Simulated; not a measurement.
Take KNbO3 (space group P4mm, No. 99; a = 3.969 Å, c = 4.067 Å) as the base.

The change: a hydrostatic pressure of 1.5 GPa.

Levels (PAW): PBEsol (420 eV, spin-orbit coupling left out); r2SCAN (500 eV, scalar-relativistic without spin-orbit coupling); HSE06 (420 eV, no spin-orbit coupling).

One geometry, relaxed with PBEsol, under each level:

| level | band gap | lowest conduction level above the VBM at special points | pressure |
|---|---|---|---|
| PBEsol | 1.58 eV | Γ 1.58 eV; Z 1.69 eV; X 2.25 eV; R 4.32 eV | 1.50 GPa |
| r2SCAN | 2.02 eV | Γ 2.02 eV; Z 2.13 eV; X 2.66 eV; R 4.71 eV | 3.03 GPa |
| HSE06 | … | … | – |

Q: Give the withheld HSE06 results.

A: 
- HSE06, band gap: 2.92 eV
- HSE06, lowest conduction level above the VBM at special points: Γ 2.92 eV; Z 3.03 eV; X 3.59 eV

Single points use the geometry relaxed with PBEsol. Their cutoffs differ, which shifts pressures a little. The hybrid gap comes from the SCF mesh plus the semilocal run's edge points and a few special points and is an upper bound. Load acts through the strain it causes; cell and atoms are relaxed under it. No phonon test of stability was made. This is not the structure that KNbO3 has at room temperature and ambient pressure.
